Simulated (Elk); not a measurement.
# Several settings converged on Sb (R-3m, 2 atoms in the cell)

```
Sb
1.0
    3.97713    -2.16578     0.00000
    3.97713     2.16578     0.00000
    2.79774     0.00000     3.56101
Sb
2
Direct
  0.23791   0.23791   0.23791
  0.76650   0.76650   0.76650
```

Base method: Elk with PBEsol, all-electron FP-LAPW, Elk's shipped species files, default APW+lo basis.

Base settings: xctype = 22; rgkmax = 7; stype = 3; swidth = 0.00367493 Ha; ngridk = 3 3 3.

**The setting gmaxvr**

The mesh stays at the base's, so the ladder's end is converged at best in this setting alone.

Only quantities that move along the ladder and can be compared are tabulated; the gap is left out on so coarse a mesh.

```csv
gmaxvr,free energy less the last step's (meV/atom)
8 1/bohr,1.18
10 1/bohr,0.76
12 1/bohr,0.60
14 1/bohr,0.51
16 1/bohr,0.39
20 1/bohr,0.17
24 1/bohr,0.00
```

State of the free energy at the end of the ladder: still drifting one way, by 0.39 meV/atom over the last two steps, so the last step is no safe reference.

**The setting lmaxapw**

The mesh stays at the base's, so the ladder's end is converged at best in this setting alone.

Only quantities that move along the ladder and can be compared are tabulated; the gap is left out on so coarse a mesh.

```tsv
lmaxapw	free energy less the last step's (meV/atom)
6	-9.64
7	-2.98
9	-0.12
10	-0.03
12	0.00
14	0.00
```

Coarsest lmaxapw that holds the free energy within 5 meV/atom of the last step, with all finer ones: 7; the step before is off by 9.6 meV/atom.

**The setting lmaxo**

The mesh stays at the base's, so the ladder's end is converged at best in this setting alone.

Only quantities that move along the ladder and can be compared are tabulated; the gap is left out on so coarse a mesh.

| lmaxo | free energy less the last step's (meV/atom) |
|---|---|
| 3 | 25.02 |
| 4 | 2.98 |
| 5 | 1.14 |
| 7 | -0.08 |
| 8 | 0.00 |

Coarsest lmaxo that holds the free energy within 2 meV/atom of the last step, with all finer ones: 5; the step before is off by 3.0 meV/atom.

On the base run: the starting cell has typed, rounded lattice constants, without a prior relaxation at this level. Its lattice was rescaled by up to half a per cent. One atom was moved a little off its site on purpose. Values depend on the basis (sphere radii, cutoffs, local orbitals), which need not be converged.
